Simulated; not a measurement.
Consider a (001) superlattice of 6 double layers of Ge and 6 of GaAs (diamond and zinc blende type), in-plane lattice that of GaAs; at each interface one plane holds Ge and As half and half, in a 1x2 pattern; the cell holds As12Ge24Ga12.

Computed with PBE (plane waves to 420 eV, PAW). Spin–orbit coupling is left out; PBE gaps are too small against experiment. Its k-point mesh 8×4×1, Fermi–Dirac width 0.01 eV.

Question: Predict its period and gap.

Answer: 
| Property | Value |
|---|---|
| period | 34.58 Å |
| in-plane lattice vector | 4.064 Å |
| PBE gap of the superlattice over the mesh and listed points off it | none: the bands overlap by about 0.05 eV, a closing that PBE's small gaps can cause |
